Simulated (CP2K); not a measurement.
A self-consistent single point of GaAgSe2 (I-42d, 8 atoms in the cell) with CP2K.

Method: PBE, GPW, DZVP-MOLOPT-PBE-GTH basis, GTH-PBE potentials (POTENTIAL_UZH) (CP2K).

The change in words: lattice scaled by 0.98. Reference geometry:
```xyz
8
Lattice="6.9784 0.0000 0.0000 1.8459 6.7298 0.0000 -4.4121 -3.3649 4.2318" Properties=species:S:1:pos:R:3 pbc="T T T"
Ga     0.9229     3.3649     2.1159
Ga     4.4121     3.3649     0.0000
Ag     0.0000     0.0000     0.0000
Ag     3.4892     0.0000     2.1159
Se     3.2279     2.6302     1.9820
Se    -0.0989     2.4172     4.0979
Se    -1.0218    -0.9477     2.2498
Se     6.7171     2.6302     0.1339
```

Reference input (self-consistent single point, DFT PBE, GPW, DZVP-MOLOPT-PBE-GTH basis, GTH-PBE potentials (POTENTIAL_UZH)): CUTOFF = 600 Ry; REL_CUTOFF = 60 Ry; SMEAR/METHOD = FERMI_DIRAC; ELECTRONIC_TEMPERATURE = 580.23 K; KPOINTS/SCHEME = MONKHORST-PACK 3 3 3; XC_FUNCTIONAL = PBE; Ga/BASIS_SET = DZVP-MOLOPT-PBE-GTH-q13; Ga/POTENTIAL = GTH-PBE-q13; Ag/BASIS_SET = DZVP-MOLOPT-PBE-GTH-q11; Ag/POTENTIAL = GTH-PBE-q11; Se/BASIS_SET = DZVP-MOLOPT-PBE-GTH-q6; Se/POTENTIAL = GTH-PBE-q6. This run's input differs from it in these lines:

```diff
@@ -63,5 +63,5 @@
     &CELL
-      A 6.97839500 0.00000000 0.00000000
-      B 1.84589200 6.72983500 0.00000000
-      C -4.41214400 -3.36491800 4.23182200
+      A 6.83882700 0.00000000 0.00000000
+      B 1.80897400 6.59523800 0.00000000
+      C -4.32390100 -3.29761900 4.14718600
       PERIODIC XYZ
```

Output (repeated stretches shortened):

```
 SCF WAVEFUNCTION OPTIMIZATION

  Step     Update method      Time    Convergence         Total energy    Change
     1 NoMix/Diag. 0.40E+00      -     1.94290910      -261.7141827653 -2.62E+02
     2 Broy./Diag. 0.40E+00      -     0.07083157      -261.5207890737  1.93E-01
     3 Broy./Diag. 0.40E+00      -     0.07766167      -261.2315851452  2.89E-01
     4 Broy./Diag. 0.40E+00      -     0.01362648      -261.2104363907  2.11E-02
     5 Broy./Diag. 0.40E+00      -     0.00192156      -261.2808641584 -7.04E-02
     6 Broy./Diag. 0.40E+00      -     0.00111857      -261.2791647609  1.70E-03
   [... 3 lines left out ...]
    10 Broy./Diag. 0.40E+00      -     0.00001283      -261.2795038433 -4.22E-04
    11 Broy./Diag. 0.40E+00      -     0.00001734      -261.2795257015 -2.19E-05
    12 Broy./Diag. 0.40E+00      -     0.00000125      -261.2794932117  3.25E-05
    13 Broy./Diag. 0.40E+00      -     0.00000054      -261.2794822843  1.09E-05
  *** SCF run converged in    13 steps ***

  Overlap energy of the core charge distribution:               0.00000004957615
  Self energy of the core charge distribution:               -393.38984509397693
  Core Hamiltonian energy:                                    117.38232152904195
  Hartree energy:                                              55.27243320258448
  Exchange-correlation energy:                                -40.54438258752359
  Electronic entropic energy:                                  -0.00000938389218
  Fermi energy:                                                 0.16321362116639

  Total energy:                                              -261.27948228425055
  Total energy (extrapolated to T->0):                       -261.27947759230443

                     Mulliken Population Analysis

   [... lines left out ...]

 STRESS| Analytical stress tensor [bar]
 STRESS|                        x                   y                   z
 STRESS|      x        6.93223037822E+04  -2.53883879037E+03  -1.64255424489E+01
 STRESS|      y       -2.53883879037E+03   7.07150443258E+04  -1.25466954854E+01
 STRESS|      z       -1.64255424489E+01  -1.25466954854E+01   7.26468479762E+04
 STRESS| 1/3 Trace                                             7.08947320281E+04
```

The run converged in 13 iterations. Against the reference run the free energy rises by 43.4 meV/atom, the pressure goes from 2.67 to 7.09 GPa, the largest force goes from 0.255 to 0.402 eV/Å and the gap on the mesh goes from 0.326 to 0.523 eV.

The starting cell comes from a database of computed structures (which also holds hypothetical and non-ambient phases and stackings), without a prior relaxation at this level. For this run, on top of that: lattice scaled by 0.98. Values carry the incompleteness of an atom-centred basis. With a pressure of about 7 GPa the cell is away from its equilibrium volume at this level.

Cost on one core of a shared machine: roughly 3 min.
